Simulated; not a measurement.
## BaZrO3: transverse stress against strain

BaZrO3 (cubic perovskite, Pm-3m, 15.107 Å³/atom at rest, cube axes along x, y and z) under a strain ε along a cube axis (axis z), the other axes held. PBE in a plane-wave DFT program (PAW, default set), 420 eV, 8×8×8 Γ-centred mesh, Fermi-Dirac smearing 0.05 eV; ions are relaxed within the symmetry of each cell. Stress is positive for a compressed cell.

Here s stands for strain and y for stress xx.

```csv
strain (%),stress xx (GPa)
-3.00,?
-1.20,0.98
-0.60,0.49
0.00,0.01
0.60,-0.46
1.20,-0.91
```

Taking a straight line for y over the 5 complete rows: Means: s 0, y 0.022. About the means, the sum of products is -2.8380 and the sum of squares of s is 3.6000; the slope is their ratio. Least squares gives y = 0.022 - 0.7883·s. Residuals (row less fit): 0.012, -0.005, -0.012, -0.009, 0.014; standard error 0.014 (degrees of freedom: 3). The slope gives the elastic constant C12 = 79 ± 0.7 GPa.

Estimate the missing y (s = -3.00); what did the run itself give?

y = 0.022 - 0.7883 × (-3.0) = 2.387 GPa. The calculation gives 2.55 GPa, 0.163 GPa above the prediction (4.7 % of the range of y in the table). The row lies outside the fitted rows, so this is an extrapolation. From the scatter of the fitted rows alone, a prediction at this place has a standard error of 0.027 GPa, so the miss is 6.0 times that.

One order more, fitted to all 11 runs of the series, follows each within 0.01, so the miss is the next term of a smooth law. The primitive cell can neither tilt nor turn polar against its symmetry, as such crystals can under strain. Rows are the converged runs of the series near zero and its far end; series whose fitted rows scatter by over a few per cent of the range, as at a crossing or softening among them, aren't shown in this form. Most that stay on the fit to the last digits aren't either.
